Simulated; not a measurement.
The parent structure is HgS in the zinc blende structure (space group F-43m, No. 216; a = 5.9916 Å). Axes: x, y, z lie along the cube axes.

Level of theory: PBE (PAW, no spin-orbit coupling).

For the base:

The pressure is 0.0 GPa.

It is then changed as follows: biaxial strain +1.67 %, plane normal [111], relaxed out of plane (Cartesian); in-plane vectors clamped, the third vector and the atoms free.

Q: What does the calculation give for the pressure after the change?

A: The pressure (mean of the normal stresses, compression positive) goes from zero to -1.0 GPa.

Q: Predict the new valley order.

A: The valley order (the lowest conduction-band minima on the path, energy above the VBM, named in the base's zone) is Γ 0.02 eV; L along [111] 1.34 eV.

With Hg present, leaving out spin-orbit coupling can change the band edges. No phonon test of stability was made. The final runs are not spin-polarised. Gaps under 0.05 eV, about the width of the smearing, are given as zero.
